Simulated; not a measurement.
FeS2: response to strain

Start from FeS2 (space group Pnnm, No. 58; a = 4.4309 Å, b = 5.4005 Å, c = 3.3793 Å; non-magnetic). Axes: x, y, z lie along a, b, c of the conventional cell.

Strains are applied to the cell and any free atomic positions relax; under biaxial strain the out-of-plane vector relaxes too.

All numbers come from plane-wave PAW DFT at the r2SCAN level (unnamed code 500 eV), no spin-orbit coupling.

Candidates:
(a) isotropic strain +4.80 %
(b) isotropic strain −5.34 %
(c) biaxial strain −1.07 %, plane normal [001], relaxed out of plane
(d) isotropic strain +0.74 %

For the base:

```
Quantity    Value
--------  -------
Band gap  1.35 eV
```

Task: Order them by band gap, highest first.

Result: (b) isotropic strain −5.34 % (1.46 eV), (c) biaxial strain −1.07 %, plane normal [001], relaxed out of plane (1.42 eV), (d) isotropic strain +0.74 % (1.31 eV), (a) isotropic strain +4.80 % (1.14 eV)

Stability against distortions was not tested. Starting moments died away, wholly or in part, for the base; another magnetic solution may exist. The final runs are not spin-polarised.
